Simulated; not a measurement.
V_S in MgS (Fm-3m) (start: the S site; 64-site cell, 2×2×2 shifted sampling). The numbers are results of PBE, PAW (plane waves to 420 eV), not measurements. Total energies of the localised charge states, counted from that of charge +2, and their image corrections (point charge with alignment); the host's valence-band maximum lies at 6.215 eV on the cells' energy zero and its gap is 2.76 eV.

```json
[
 {"charge": "+2", "moment (μB)": "not spin-polarised", "E − E(first) (eV)": "0.000", "correction (eV)": "0.049"},
 {"charge": "+1", "moment (μB)": "1.0", "E − E(first) (eV)": "7.822", "correction (eV)": "-0.082"},
 {"charge": "0", "moment (μB)": "not spin-polarised", "E − E(first) (eV)": "15.836", "correction (eV)": "0.000"}
]
```

**Question.** Derive the transition levels above the valence-band maximum and say which of them are thermodynamic.

**Answer.** A level is the Fermi energy at which two charges have equal formation energy: ε(q/q′) = [E(q′) + corr(q′) − E(q) − corr(q)] / (q − q′) − E_VBM.
ε(+2/+1) = [(7.822 + -0.082) − (0.000 + 0.049)] / 1 − 6.215 = 1.48 eV
ε(+1/0) = [(15.836 + 0.000) − (7.822 + -0.082)] / 1 − 6.215 = 1.88 eV
Thermodynamic levels at least 0.1 eV inside the gap: (+2/+1) at 1.48 eV; (+1/0) at 1.88 eV. They hold to tenths of an eV in this cell. Charges with a result: +2, +1, 0, −1. Others weren't obtained, and one of them could lie lower, also by skipping a charge. At charge −1 the carrier sat in host band states, shallow at most.
